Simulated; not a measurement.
Take Mg2Ge in the anti-fluorite structure (space group Fm-3m, No. 225; a = 6.421 Å) as the base.

Now apply this change: a hydrostatic pressure of 1.5 GPa.

Levels (PAW): PBE (420 eV, no spin-orbit coupling); HSE06 (420 eV, without spin-orbit coupling); PBE+SOC (420 eV, with spin-orbit coupling).

One geometry, relaxed with PBE, under each level:

Notes on the quantities. hole mass: degenerate bands, along [100].

The valence-band top lists the three highest levels at Γ (Kramers pairs under SOC), from the VBM.

```json
[
 {"level": "PBE", "band gap": "0.14 eV", "lowest conduction level above the VBM at special points": "X 0.14 eV; U 0.72 eV; K 0.72 eV; Γ 1.11 eV", "valence-band top at Γ": "0.00, 0.00, 0.00 eV", "electron mass": "0.56 mₑ along k, 0.19 mₑ across (at X)", "hole mass": "–", "pressure": "1.50 GPa"},
 {"level": "HSE06", "band gap": "(withheld)", "lowest conduction level above the VBM at special points": "(withheld)", "valence-band top at Γ": "–", "electron mass": "–", "hole mass": "–", "pressure": "–"},
 {"level": "PBE+SOC", "band gap": "0.08 eV", "lowest conduction level above the VBM at special points": "X 0.08 eV; U 0.66 eV; K 0.66 eV; L 1.00 eV", "valence-band top at Γ": "0.00, 0.00, -0.20 eV", "electron mass": "0.56 mₑ along k, 0.19 mₑ across (at X)", "hole mass": "0.10, 0.33 mₑ (at Γ)", "pressure": "1.49 GPa"}
]
```

Task: Give the withheld HSE06 results.

Result: 
- HSE06, band gap: 0.51 eV
- HSE06, lowest conduction level above the VBM at special points: X 0.51 eV; U 1.16 eV; K 1.16 eV; Γ 1.77 eV

Single points use the geometry relaxed with PBE. HSE06 was sampled on its mesh, a few special points and the semilocal edge points, so its gap is an upper bound. The spin-orbit shifts are approximate. Load acts through the strain it causes; cell and atoms are relaxed under it. Masses are band curvatures over ±0.01 Å⁻¹ around the edge. Along k means along the line from Γ to the band edge. Stability against distortions was not tested. The zero or small gap of Mg2Ge can change with the level of theory.
